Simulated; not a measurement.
Start of a relaxation of (CdO)6/(ZrN)6 rock salt (001) superlattice on CdO:

```
CELL_PARAMETERS angstrom
      3.37113     0.00000     0.00000
      0.00000     3.37113     0.00000
      0.00000     0.00000    27.69338
ATOMIC_POSITIONS crystal
  Cd 0.00000 0.00000 0.00000
  O  0.50000 0.50000 0.00000
  Cd 0.50000 0.50000 0.08609
  O  0.00000 0.00000 0.08609
  Cd 0.00000 0.00000 0.17218
  O  0.50000 0.50000 0.17218
  Cd 0.50000 0.50000 0.25827
  O  0.00000 0.00000 0.25827
  Cd 0.00000 0.00000 0.34436
  O  0.50000 0.50000 0.34436
  Cd 0.50000 0.50000 0.43044
  O  0.00000 0.00000 0.43044
  Zr 0.00000 0.00000 0.51378
  N  0.50000 0.50000 0.51378
  Zr 0.50000 0.50000 0.59436
  N  0.00000 0.00000 0.59436
  Zr 0.00000 0.00000 0.67493
  N  0.50000 0.50000 0.67493
  Zr 0.50000 0.50000 0.75551
  N  0.00000 0.00000 0.75551
  Zr 0.00000 0.00000 0.83609
  N  0.50000 0.50000 0.83609
  Zr 0.50000 0.50000 0.91667
  N  0.00000 0.00000 0.91667
```

All values below come from PBE (plane waves to 420 eV, PAW). No spin–orbit coupling. Its k-point mesh 11×11×2, Fermi–Dirac width 0.05 eV.

Held fixed: cell quantities a, b, angles; free forces relaxed under 0.02 eV/Å.

**Question.** What does it relax into, and how much energy is released?

**Answer.** The energy falls by 0.452 eV, and the end has space group P4/nmm, which the start had and the run cannot lower.

```
CELL_PARAMETERS angstrom
      3.37113     0.00000     0.00000
      0.00000     3.37113     0.00000
      0.00000     0.00000    28.38701
ATOMIC_POSITIONS crystal
  Cd 0.00000 0.00000 0.00305
  O  0.50000 0.50000 0.99110
  Cd 0.50000 0.50000 0.08914
  O  0.00000 0.00000 0.08412
  Cd 0.00000 0.00000 0.17318
  O  0.50000 0.50000 0.17242
  Cd 0.50000 0.50000 0.25727
  O  0.00000 0.00000 0.25803
  Cd 0.00000 0.00000 0.34131
  O  0.50000 0.50000 0.34633
  Cd 0.50000 0.50000 0.42740
  O  0.00000 0.00000 0.43934
  Zr 0.00000 0.00000 0.51555
  N  0.50000 0.50000 0.51624
  Zr 0.50000 0.50000 0.59644
  N  0.00000 0.00000 0.59421
  Zr 0.00000 0.00000 0.67491
  N  0.50000 0.50000 0.67609
  Zr 0.50000 0.50000 0.75553
  N  0.00000 0.00000 0.75435
  Zr 0.00000 0.00000 0.83401
  N  0.50000 0.50000 0.83624
  Zr 0.50000 0.50000 0.91489
  N  0.00000 0.00000 0.91420
```
